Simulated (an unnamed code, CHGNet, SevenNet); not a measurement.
ZrH2 (I4/mmm, No. 139): properties by level of theory

| level (code) | equilibrium lattice constant a (Å) | lattice parameter c (Å) |
|---|---|---|
| CHGNet-r²SCAN | 3.506 | 4.473 |
| SevenNet-0 | 3.555 | 4.400 |
| SevenNet-l3i5 | 3.549 | 4.428 |
| LDA (unnamed code) | 3.496 | 4.308 |
| r²SCAN+rVV10 (unnamed code) | 3.516 | 4.416 |

Caveats: the relaxation could not lower the start's symmetry, so the cell can be a saddle point above a distorted one (CHGNet-r²SCAN, SevenNet-0, SevenNet-l3i5, LDA, r²SCAN+rVV10). The unnamed code's density-functional and Hartree–Fock values are scalar-relativistic unless marked +SOC, with PAW data made under PBE.

The unnamed code is an electronic-structure program.
